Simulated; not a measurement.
Starting structure for the (221) surface of alpha gallium in its 1x1 cell, outermost plane spacing 0.23 Å in the ideal cut (one of several cuts of this face).

```yaml
crystal:
  lattice:
    - [4.49609, 0.00000, 0.00000]
    - [-2.16516, 9.97996, 0.00000]
    - [0.00000, 0.00000, 26.50000]
  atoms:
    - { symbol: Ga, position: [0.03332, 0.58829, 0.30226] }
    - { symbol: Ga, position: [0.19525, 0.34806, 0.31081] }
    - { symbol: Ga, position: [0.39826, 0.80784, 0.34765] }
    - { symbol: Ga, position: [0.56019, 0.56760, 0.35621] }
    - { symbol: Ga, position: [0.83008, 0.16624, 0.37057] }
    - { symbol: Ga, position: [0.99200, 0.92600, 0.37912] }
    - { symbol: Ga, position: [0.19502, 0.38578, 0.41596] }
    - { symbol: Ga, position: [0.35694, 0.14555, 0.42451] }
    - { symbol: Ga, position: [0.62683, 0.74419, 0.43887] }
    - { symbol: Ga, position: [0.78875, 0.50395, 0.44743] }
    - { symbol: Ga, position: [0.99177, 0.96373, 0.48426] }
    - { symbol: Ga, position: [0.15369, 0.72349, 0.49282] }
    - { symbol: Ga, position: [0.42358, 0.32213, 0.50718] }
    - { symbol: Ga, position: [0.58551, 0.08190, 0.51574] }
    - { symbol: Ga, position: [0.78852, 0.54168, 0.55257] }
    - { symbol: Ga, position: [0.95045, 0.30144, 0.56113] }
    - { symbol: Ga, position: [0.22034, 0.90008, 0.57549] }
    - { symbol: Ga, position: [0.38226, 0.65984, 0.58404] }
    - { symbol: Ga, position: [0.58528, 0.11962, 0.62088] }
    - { symbol: Ga, position: [0.74720, 0.87939, 0.62943] }
    - { symbol: Ga, position: [0.01709, 0.47803, 0.64379] }
    - { symbol: Ga, position: [0.17902, 0.23779, 0.65235] }
    - { symbol: Ga, position: [0.38203, 0.69757, 0.68919] }
    - { symbol: Ga, position: [0.54396, 0.45733, 0.69774] }
```

These are PBE (plane waves to 420 eV, PAW) values and carry that method's errors.

Set-up: 24 atoms, 10.5 Å thick at the start (thin: gaps and levels are the slab's own); mesh 9x4x1; 0.1 eV smearing; dipole correction on; all atoms relaxed; start symmetry kept, larger cells not searched; no spin, no spin-orbit, no U.

Problem. Which atoms move most when this structure relaxes, how far, and what energy is gained?

Solution. the energy falls by 1.03 eV. Moves over a fifth of the largest (Å, atoms counted from 1):

```json
[
 {"atom": "Ga2", "Δx": "-1.45", "Δy": "0.77", "Δz": "0.73"},
 {"atom": "Ga23", "Δx": "1.45", "Δy": "-0.77", "Δz": "-0.73"},
 {"atom": "Ga1", "Δx": "-0.56", "Δy": "1.13", "Δz": "-0.03"},
 {"atom": "Ga24", "Δx": "0.56", "Δy": "-1.13", "Δz": "0.03"},
 {"atom": "Ga3", "Δx": "0.41", "Δy": "0.27", "Δz": "-0.24"},
 {"atom": "Ga22", "Δx": "-0.41", "Δy": "-0.27", "Δz": "0.24"},
 {"atom": "Ga4", "Δx": "-0.39", "Δy": "-0.08", "Δz": "-0.02"},
 {"atom": "Ga21", "Δx": "0.39", "Δy": "0.08", "Δz": "0.02"},
 {"atom": "Ga7", "Δx": "-0.02", "Δy": "-0.04", "Δz": "0.39"},
 {"atom": "Ga18", "Δx": "0.02", "Δy": "0.04", "Δz": "-0.39"}
]
```

Path of the relaxation:

| step | E − E_final (eV) | largest force component (eV/Å) |
|---|---|---|
| 1 | 1.032 | 0.447 |
| 3 | 0.683 | 0.075 |
| 5 | 0.528 | 0.084 |
| 7 | 0.383 | 0.098 |
| 9 | 0.211 | 0.093 |
| 11 | 0.074 | 0.126 |
| 13 | 0.015 | 0.084 |
| 16 | 0.000 | 0.014 |
